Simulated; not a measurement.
Structure of amorphous Si80O40 (periodic cell): The frame is taken from the quench, at a set temperature of 300 K (mean kinetic temperature of the stretch 366 K), run with the CHGNet potential and a short-range wall. O atoms were pushed apart under 1.9 Å during the dynamics, to hinder bonds among them. The volume is set by the preparation, not predicted. It is a model cell: composition and starting density were chosen by hand, and all elements were melted together. Formal charges leave 240 electrons over. Levels lie close to the Fermi energy in this frame, and no moments were tried. The stretch lasted under a few ps.

```yaml
crystal:
  lattice:
    - [13.12939, 0.00000, 0.00000]
    - [0.00000, 13.12939, 0.00000]
    - [0.00000, 0.00000, 13.12939]
  atoms:
    - { symbol: Si, position: [0.85080, 0.31902, 0.18063] }
    - { symbol: Si, position: [0.69731, 0.97044, 0.75395] }
    - { symbol: Si, position: [0.62989, 0.04998, 0.90494] }
    - { symbol: Si, position: [0.17104, 0.99488, 0.61564] }
    - { symbol: Si, position: [0.05699, 0.76196, 0.37584] }
    - { symbol: Si, position: [0.28842, 0.28797, 0.41990] }
    - { symbol: Si, position: [0.11082, 0.27277, 0.44229] }
    - { symbol: Si, position: [0.81871, 0.50668, 0.37776] }
    - { symbol: Si, position: [0.61015, 0.35360, 0.88918] }
    - { symbol: Si, position: [0.61626, 0.65561, 0.36388] }
    - { symbol: Si, position: [0.09140, 0.92786, 0.11163] }
    - { symbol: Si, position: [0.42614, 0.01505, 0.31971] }
    - { symbol: Si, position: [0.46750, 0.70256, 0.67881] }
    - { symbol: Si, position: [0.40806, 0.23988, 0.95530] }
    - { symbol: Si, position: [0.39507, 0.58758, 0.32511] }
    - { symbol: Si, position: [0.36159, 0.28709, 0.59800] }
    - { symbol: Si, position: [0.91631, 0.32840, 0.01978] }
    - { symbol: Si, position: [0.38484, 0.01220, 0.03742] }
    - { symbol: Si, position: [0.53530, 0.22497, 0.60505] }
    - { symbol: Si, position: [0.53748, 0.80177, 0.42337] }
    - { symbol: Si, position: [0.28666, 0.13821, 0.32583] }
    - { symbol: Si, position: [0.72932, 0.21431, 0.08411] }
    - { symbol: Si, position: [0.38838, 0.74319, 0.51158] }
    - { symbol: Si, position: [0.32575, 0.42315, 0.29566] }
    - { symbol: Si, position: [0.88661, 0.14738, 0.84208] }
    - { symbol: Si, position: [0.77714, 0.47305, 0.21142] }
    - { symbol: Si, position: [0.17868, 0.52863, 0.55881] }
    - { symbol: Si, position: [0.92208, 0.64185, 0.46012] }
    - { symbol: Si, position: [0.27519, 0.92531, 0.28875] }
    - { symbol: Si, position: [0.55161, 0.55454, 0.00702] }
    - { symbol: Si, position: [0.72660, 0.57824, 0.65013] }
    - { symbol: Si, position: [0.82429, 0.04633, 0.10056] }
    - { symbol: Si, position: [0.36015, 0.57579, 0.76543] }
    - { symbol: Si, position: [0.00645, 0.82904, 0.91148] }
    - { symbol: Si, position: [0.92086, 0.41405, 0.65091] }
    - { symbol: Si, position: [0.62444, 0.17376, 0.39677] }
    - { symbol: Si, position: [0.07668, 0.38017, 0.57949] }
    - { symbol: Si, position: [0.90498, 0.58769, 0.64234] }
    - { symbol: Si, position: [0.34023, 0.78774, 0.18830] }
    - { symbol: Si, position: [0.81836, 0.95173, 0.60555] }
    - { symbol: Si, position: [0.47772, 0.53498, 0.60972] }
    - { symbol: Si, position: [0.83746, 0.60387, 0.10450] }
    - { symbol: Si, position: [0.06568, 0.30638, 0.75174] }
    - { symbol: Si, position: [0.31372, 0.39518, 0.11919] }
    - { symbol: Si, position: [0.85628, 0.26898, 0.57886] }
    - { symbol: Si, position: [0.37696, 0.85971, 0.84191] }
    - { symbol: Si, position: [0.80076, 0.90954, 0.99535] }
    - { symbol: Si, position: [0.94062, 0.09703, 0.34515] }
    - { symbol: Si, position: [0.20200, 0.86403, 0.43425] }
    - { symbol: Si, position: [0.18105, 0.64999, 0.19814] }
    - { symbol: Si, position: [0.20975, 0.67677, 0.80392] }
    - { symbol: Si, position: [0.01095, 0.15707, 0.54263] }
    - { symbol: Si, position: [0.04575, 0.87626, 0.67661] }
    - { symbol: Si, position: [0.60788, 0.43229, 0.65887] }
    - { symbol: Si, position: [0.79404, 0.84149, 0.16114] }
    - { symbol: Si, position: [0.13974, 0.39294, 0.11170] }
    - { symbol: Si, position: [0.08857, 0.64643, 0.67164] }
    - { symbol: Si, position: [0.65857, 0.69746, 0.76309] }
    - { symbol: Si, position: [0.40224, 0.48634, 0.90996] }
    - { symbol: Si, position: [0.62925, 0.39866, 0.16950] }
    - { symbol: Si, position: [0.32389, 0.45416, 0.62965] }
    - { symbol: Si, position: [0.98538, 0.26678, 0.30753] }
    - { symbol: Si, position: [0.68632, 0.86645, 0.51640] }
    - { symbol: Si, position: [0.14917, 0.47810, 0.27147] }
    - { symbol: Si, position: [0.75928, 0.27650, 0.92409] }
    - { symbol: Si, position: [0.66847, 0.67938, 0.94623] }
    - { symbol: Si, position: [0.12976, 0.62885, 0.95043] }
    - { symbol: Si, position: [0.04637, 0.24059, 0.14049] }
    - { symbol: Si, position: [0.29528, 0.22816, 0.74803] }
    - { symbol: Si, position: [0.81579, 0.32567, 0.40979] }
    - { symbol: Si, position: [0.19123, 0.15647, 0.11052] }
    - { symbol: Si, position: [0.37547, 0.99390, 0.71165] }
    - { symbol: Si, position: [0.77456, 0.75072, 0.41832] }
    - { symbol: Si, position: [0.02164, 0.48553, 0.01776] }
    - { symbol: Si, position: [0.67424, 0.54117, 0.48562] }
    - { symbol: Si, position: [0.93404, 0.95910, 0.21154] }
    - { symbol: Si, position: [0.56123, 0.85550, 0.24505] }
    - { symbol: Si, position: [0.60978, 0.84547, 0.67257] }
    - { symbol: Si, position: [0.89427, 0.85219, 0.34395] }
    - { symbol: Si, position: [0.93557, 0.15730, 0.01619] }
    - { symbol: O, position: [0.76850, 0.61159, 0.00209] }
    - { symbol: O, position: [0.36785, 0.64528, 0.43252] }
    - { symbol: O, position: [0.46295, 0.79435, 0.18013] }
    - { symbol: O, position: [0.32425, 0.09940, 0.76168] }
    - { symbol: O, position: [0.17609, 0.24212, 0.74493] }
    - { symbol: O, position: [0.06036, 0.89211, 0.00287] }
    - { symbol: O, position: [0.28475, 0.95450, 0.63928] }
    - { symbol: O, position: [0.27146, 0.16791, 0.20386] }
    - { symbol: O, position: [0.82993, 0.71882, 0.16162] }
    - { symbol: O, position: [0.95239, 0.56503, 0.08110] }
    - { symbol: O, position: [0.33668, 0.28074, 0.85939] }
    - { symbol: O, position: [0.52145, 0.27367, 0.92835] }
    - { symbol: O, position: [0.51889, 0.97871, 0.24216] }
    - { symbol: O, position: [0.98512, 0.20918, 0.78082] }
    - { symbol: O, position: [0.67273, 0.84547, 0.18798] }
    - { symbol: O, position: [0.57347, 0.14810, 0.50746] }
    - { symbol: O, position: [0.98173, 0.07052, 0.46441] }
    - { symbol: O, position: [0.42469, 0.57413, 0.99525] }
    - { symbol: O, position: [0.09932, 0.73465, 0.25639] }
    - { symbol: O, position: [0.31272, 0.67565, 0.24373] }
    - { symbol: O, position: [0.27961, 0.80106, 0.51059] }
    - { symbol: O, position: [0.61757, 0.36927, 0.76307] }
    - { symbol: O, position: [0.05577, 0.86925, 0.79828] }
    - { symbol: O, position: [0.57843, 0.49155, 0.10324] }
    - { symbol: O, position: [0.36294, 0.29124, 0.05830] }
    - { symbol: O, position: [0.27514, 0.78258, 0.82049] }
    - { symbol: O, position: [0.69569, 0.28059, 0.40247] }
    - { symbol: O, position: [0.17039, 0.65719, 0.07193] }
    - { symbol: O, position: [0.63535, 0.07911, 0.77759] }
    - { symbol: O, position: [0.08884, 0.76628, 0.63721] }
    - { symbol: O, position: [0.92906, 0.89971, 0.63456] }
    - { symbol: O, position: [0.54900, 0.47025, 0.91013] }
    - { symbol: O, position: [0.60783, 0.33306, 0.57869] }
    - { symbol: O, position: [0.40341, 0.11644, 0.97325] }
    - { symbol: O, position: [0.71908, 0.94942, 0.89224] }
    - { symbol: O, position: [0.15658, 0.03800, 0.08449] }
    - { symbol: O, position: [0.02738, 0.71189, 0.93439] }
    - { symbol: O, position: [0.16154, 0.97037, 0.49793] }
    - { symbol: O, position: [0.38064, 0.92237, 0.95010] }
    - { symbol: O, position: [0.88440, 0.84192, 0.92612] }
```

Calculation: PBE, scalar-relativistic without spin-orbit coupling (plane waves to 420 eV, PAW). Sampling: the zone centre alone; Fermi-Dirac width 0.02 eV; no spin polarisation. One k-point is coarse where levels lie close to the Fermi energy, as here: forces can move by some tenths of an eV/Å on a denser mesh.

**Question.** What static pressure (without the ions' kinetic part) does the frame have on this sampling and cutoff?

**Answer.** 1.36 GPa

**Question.** Which atoms bear the largest forces, and how large is the r.m.s. force component?

**Answer.** O97 (3.88 eV/Å along [-0.40, -0.64, -0.66]), Si11 (3.70 eV/Å along [0.51, 0.46, 0.72]), O118 (3.69 eV/Å along [0.05, -0.50, -0.87]), Si30 (3.61 eV/Å along [-0.27, 0.81, -0.52]), Si52 (3.52 eV/Å along [0.47, 0.58, 0.66]), O103 (3.49 eV/Å along [-0.40, -0.12, 0.91]), Si4 (3.25 eV/Å along [-0.89, 0.33, 0.32]), Si69 (3.07 eV/Å along [0.53, -0.70, 0.49]). The r.m.s. component is 0.94 eV/Å.
